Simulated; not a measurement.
A stack in vacuum: GaS (1×1) on SnS2 (1×1), started at antiparallel, no shift (SnS2 octahedral (1T); facing S atop S, which symmetry holds and which is mostly a maximum against sliding; layers strained to one cell).

Levels used, each named beside its values: PBE+D3(BJ) (plane waves to 420 eV, PAW); PBE+D3(BJ) with spin-orbit coupling (plane waves to 420 eV, PAW); HSE06 (plane waves to 420 eV, PAW). Geometries and values that name no level are of the first. Values not marked SOC have no spin–orbit coupling. Its k-point mesh 9×9×1, Fermi–Dirac width 0.01 eV. HSE06 ran on meshes of its own (9×9×1); its edges and gaps are taken over the mesh and over extra points off it, mostly where PBE has its edges. A dipole correction is on.

Predict its spacing, binding, gap and band alignment.


| Item | Value |
|---|---|
| gap between facing atomic planes | 3.67 Å |
| step of the vacuum level across the stack (top less bottom) | -0.03 eV |
| in-plane strain of GaS against the same sheet relaxed alone | +2.0 % |
| interaction energy of the frozen layers | -11.6 meV/Å² |
| interaction energy without the D3 term at this geometry | +2.1 meV/Å² |
| PBE gap over the mesh and listed points off it | 0.94 eV, indirect (lowest direct gap 1.83 eV) |
| valence and conduction edges under the vacuum level of the lower face | 6.16 and 5.21 eV |
| HSE06 gap at the same geometry | 1.71 eV |
| PBE+SOC gap at the same geometry | 0.95 eV |
| valence and conduction offsets, upper less lower, from the shift of the potential inside the sheets | +0.57 and +1.13 eV |
| pair of offsets from the separate layers' vacuum levels | +0.60 and +1.16 eV |
| alignment | type II (staggered) |
